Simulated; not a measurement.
Take Sc in the hcp (Mg type) structure (space group P6_3/mmc, No. 194; a = 3.318 Å, c = 5.186 Å; relaxed with 0.1 eV smearing) as the base. Axes: x lies along a and z along c of the hexagonal cell.

Structures relaxed with the program, PBE, PAW, cutoff 420 eV, without spin-orbit coupling.

Base:

Simulated powder pattern, Cu Kα1, λ = 1.54056 Å (kinematic, ideal powder, no thermal factors, no anomalous dispersion; the 8 strongest lines at most, above 2 %, up to 2θ = 90°):

```csv
2θ (°),I/Imax (%),hkl
31.10,25,(100)
34.56,24,(002)
35.69,100,(101)
47.17,14,(102)
55.33,17,(110)
62.67,16,(103)
66.90,17,(112)
67.61,13,(201)
```

After one change:

Simulated powder pattern, Cu Kα1, λ = 1.54056 Å (kinematic, ideal powder, no thermal factors, no anomalous dispersion; the 8 strongest lines at most, above 2 %, up to 2θ = 90°):

| 2θ (°) | I/Imax (%) |
|---|---|
| 31.34 | 25 |
| 34.56 | 38 |
| 35.69 | 52 |
| 35.91 | 100 |
| 47.34 | 15 |
| 55.48 | 17 |
| 62.81 | 16 |
| 67.04 | 18 |

Task: What was done to the base?
A. uniaxial strain ε_xx = −1.00 %
B. uniaxial strain ε_xx = +0.50 %
C. uniaxial strain ε_xx = +1.00 %
D. uniaxial strain ε_xx = −1.50 %

Result: A, uniaxial strain ε_xx = −1.00 %. Its volume per atom is 24.47 Å³ against 24.72 Å³, and its space group is Cmcm (No. 63).

Stability against distortions was not tested. The final runs are not spin-polarised.
